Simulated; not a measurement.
**MoS2: element substitutions**

Consider MoS2 in the 3R-MoS2 type structure (space group R3m, No. 160; a = 3.116 Å, c = 17.356 Å (hexagonal axes); layered, stacked along the Cartesian z axis).

Each row replaces one element on all its sites; cell and atoms are relaxed.

Method: PBEsol-D3(BJ), no spin-orbit coupling.

| variant | shortest interatomic distance | c/a ratio |
|---|---|---|
| base | 2.380 Å | 5.571 |
| S → Pb | 2.968 Å | 7.688 |
| S → P | 2.427 Å | 5.239 |
| S → Cl | 2.492 Å | 6.441 |

No phonon test of stability was made. As relaxed here, MoPb2, MoP2 and MoCl2 are hypothetical phases, not in the database extracts checked. No Hubbard U is applied, and correlation can decide whether such a compound is a metal. All final runs are without spin polarisation. MoPb2 changed shape or symmetry markedly on relaxing and may have left the parent's structure type. In MoP2 the layers have joined through P–P contacts of 2.50 Å, so it is no longer a layered crystal with van der Waals gaps. MoPb2 and MoCl2 have a high density of states at the Fermi level and may be magnetic at this level.
